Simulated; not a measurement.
AlAs under load (space group I-4m2), PBE with spin-orbit coupling, rigid bands. Condition of this run: biaxial stress in (001) of 1.2 GPa (compression positive) (the target of the relaxation). Band gap 1.27 eV, N_c = 1.21e19 cm⁻³ and N_v = 1.05e19 cm⁻³ at 300 K, conductivity masses along z (a = (0.00, 2.81, 2.87) Å; b = (2.81, 0.00, 2.87) Å; c = (2.81, 2.81, 0.00) Å) of 0.262 mₑ (electrons) and 0.687 mₑ (holes). Take k_BT = 0.02585 eV.

**Question.** Find the intrinsic carrier density and the intrinsic Fermi level.

**Answer.** n_i = √(N_c N_v) exp(−E_g/2k_BT) = 1.13e19 × exp(−24.56) = 2.4e8 cm⁻³. The level lies (k_BT/2) ln(N_v/N_c) = -2 meV from mid-gap (positive towards the conduction band). Each 0.1 eV added to the gap lowers n_i by a factor of 6.9.

**Question.** What built-in voltage has an abrupt junction with N_A = 1e17 and N_D = 1e18 cm⁻³, all dopants ionised?

**Answer.** V_bi = E_g/e − (k_BT/e) ln(N_c N_v/(N_A N_D)) = 1.27 − 0.02585 × 7.15 = 1.09 V, for the computed gap.

**Question.** What thermal injection velocity √(2k_BT/πm) limits a ballistic channel along the direction named?

**Answer.** 1.05e7 cm/s for electrons and 6.49e6 cm/s for holes, a ratio of √(m_h/m_e) = 1.62, for dilute carriers.

Rigid bands with the computed gap; masses take one relaxation time for all states. Geometry: cell and atoms relaxed with PBEsol.
